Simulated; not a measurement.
A self-consistent single point of BeTe (F-43m, 2 atoms in the cell) with the unnamed code

Level of theory: HSE06, default PAW files made with PBE (plane waves; the unnamed code).

Input:

Unnamed-code input:
```yaml
crystal:
  lattice:
    - [0.000000, 2.831460, 2.831460]
    - [2.831460, 0.000000, 2.831460]
    - [2.831460, 2.831460, 0.000000]
  atoms:
    - { symbol: Be, position: [0.000000, 0.000000, 0.000000] }
    - { symbol: Te, position: [0.750000, 0.750000, 0.750000] }
basis:
  ecutwfc: 420.0 eV
kpoints:
  mp_grid:
    grid: [5, 5, 5]
hamiltonian:
  xc: hse06
  pseudopotentials:
    kind: paw
scf:
  occupations:
    method: gaussian
    width: 0.02 eV
output:
  forces: true
  eigenvalues: true
  stress: true
```

Output (repeated stretches shortened):

```
WARN output.stress: scf.convergence.dr2_threshold = 1e-7 eV (the SCF's general default) is looser than the 2e-10 eV advised for a printed stress (1e-10 eV for …
WARN output.stress: scf.exx.energy_threshold = 1e-6 eV is looser than the 2e-8 eV advised for a stress under a hybrid functional (1e-8 eV for each atom of the …
WARN dft: RAYON_NUM_THREADS=1 ignored (pool sized by the plan → 1); use --threads N
Pseudopotentials: kind: paw
Pseudopotential: Be, paw, valence charge 2
Pseudopotential: Te, paw, valence charge 16
Crystal: 2 atoms, lattice volume = 45.401 Å³
Basis set: ecut = 420 eV, 893 PW (Γ), exchange–correlation on 54×54×54 points (8 copies of the dense FFT grid, shifted against one another)
Bands: 13, of which v1, the nominal top of the filled ones, is band 9 counted from 1 (8 counted from 0)
Symmetry: 24 space group operations
Space group: F-43m (ITA 216), of the structure as read, at distance tolerance 3.6e-5 Å
k-points: 10 of 125 (time reversal used)
PAW frozen core: Be, regenerated for the run's functional, and the local potential with it
PAW frozen core: Te, regenerated for the run's functional, and the local potential with it
Initial density: superposition of atomic densities (neutral atoms: chi_scale 0, normalization atom), corrected by the library's trained network
Initial wavefunctions: pseudopotential atomic-orbital guess
Eigensolver: davidson
Functional: x = pbe(κ = 0.804, μ = 0.2195149727645171), c = pbe(β = 0.06672455060314922), warm-up for x = pbe(κ = 0.804, μ = 0.2195149727645171) + 0.25 (exact − pbe) at short range (hse, ω = 0.20786987370883472 Å⁻¹), c = pbe(β = [...]
   [... inner SCF lines left out ...]
SCF 1 stopped early in 2 iterations: F = -7073.424494 eV  dr2 = 1.55e-5
Functional: x = pbe(κ = 0.804, μ = 0.2195149727645171) + 0.25 (exact − pbe) at short range (hse, ω = 0.20786987370883472 Å⁻¹), c = pbe(β = 0.06672455060314922); HSE06 as pw.x's `hse` composes it (authors' and Libxc's form: `xc: wpbeh`)
Exchange kernel: α = 0.2500, screened, ω = 0.2079 Å⁻¹, Wigner–Seitz truncation, v(0) = 1044.0717 eV·Å³, q-mesh 5×5×5, nearest image of the exchange supercell L = 20.02 Å, pair-density grid 15×15×15, without the augmentation charges, whose exchange [...]
SCF 2 stopped early in 5 iterations: F = -7078.165489 eV  dr2 = 2.16e-6
hybrid outer 1: dexx = +2.439e-3 eV, tail = 4.98e-5 eV
Exchange kernel: α = 0.2500, screened, ω = 0.2079 Å⁻¹, Wigner–Seitz truncation, v(0) = 1044.0717 eV·Å³, q-mesh 5×5×5, nearest image of the exchange supercell L = 20.02 Å, pair-density grid 15×15×15, without the augmentation charges, whose exchange [...]
SCF 3 converged in 4 iterations: F = -7078.165628 eV  dr2 = 6.47e-9
hybrid outer 2: dexx = +7.011e-7 eV, tail = 2.34e-8 eV, Δε = 2.73e-3 eV (about 1.21e-4 eV left of the loop's levels)
hybrid SCF converged: 2 outer / 9 inner (+2 warm-up), last move |dexx| = 7.01e-7 eV, tail = 2.34e-8 eV
Stability not checked (fock_operator)
Free energy (F): -7078.165628 eV
Frozen-core exchange: fock
Harris-Foulkes:  -7078.165628 eV  (|F-HF|=2.14e-10)
Internal energy: -7078.165628 eV  (E = F + TS)
E sigma→0 (E₀):  -7078.165628 eV
Fermi energy:    8.146824 eV
--- Per-component energies (eV) ---
  E_band       = -305.847365
  E_kinetic    = 199.183474
  E_local      = -1381.921395  (includes V_loc(G=0)·N_el)
  E_nonlocal   = -306.740346
  E_hartree    = 863.243352
  E_xc         = -115.944490
  E_vxc        = -100.255908  (∫ρ·V_xc dr)
  E_exx        = -47.923959  (= α·E_x^exact, valence–valence)
  E_paw        = -4707.032263  (= ΣΔE_a)
  E_vpaw       = -346.752570  (= ΣTr[D̂ρ^β])
  E_aug_tail   = -0.000191  (compensation charges beyond the density's cutoff)
  E_ewald      = -1580.840537
  E_core_change = -0.189276  (= ΣΔE_core)
  E_smearing   = -0.000000  (= −TS)
  E_closure    = 0.000002  (closes the sum)
  Σ components = -7078.165628   (vs F -7078.165628, Δ=0.00e0)
--- Forces (eV/Å), atoms counted from 1 ---
  atom   1  Be    -0.00000000     0.00000000    -0.00000000
  atom   2  Te    -0.00000000     0.00000000     0.00000000
  max |Σ_I F_I| component: 2.50e-16 eV/Å
--- Stress (GPa, compression-positive) ---
       -0.907495      -0.000000      -0.000000
       -0.000000      -0.907495       0.000000
       -0.000000       0.000000      -0.907495
  P = ⅓ Tr σ = -0.9075 GPa (-9.075 kbar)
  The stress holds the Pulay correction. Without it, at fixed plane waves, as pw.x and ABINIT print it: P = -0.9340 GPa
--- Band table (eV; the first three rows and the last of 10) ---
  k-point 0: bands = ["-31.7693", "-31.7693", "-31.7693", "-31.7538", "-31.7538", "-6.6279", "6.7396", "6.7396", "6.7396", "11.2263", "11.2263", "11.2263", "11.4034"]
  k-point 1: bands = ["-31.7686", "-31.7682", "-31.7682", "-31.7536", "-31.7536", "-6.2246", "4.0632", "6.2273", "6.2273", "10.9725", "11.9498", "11.9498", "14.0021"]
  k-point 2: bands = ["-31.7673", "-31.7666", "-31.7666", "-31.7530", "-31.7530", "-5.3455", "1.2189", "5.6325", "5.6325", "10.6458", "12.2588", "12.2588", "15.6045"]
  k-point 9: bands = ["-31.7679", "-31.7655", "-31.7632", "-31.7543", "-31.7521", "-4.7446", "1.7153", "3.0100", "4.0160", "12.0215", "12.6183", "13.1270", "16.0452"]
```

The run converged, with 11 iterations in all over 3 SCF loops.

The starting cell comes from a database of computed structures (which also holds hypothetical and non-ambient phases and stackings), without a prior relaxation at this level. Spin-orbit coupling is off. The unnamed code's pressure includes its estimate of the finite-basis (Pulay) stress. Another mesh or the band path of this cell gives a smaller gap, so this value is not converged in the mesh.

Cost on one core of a shared machine: roughly 40 s.
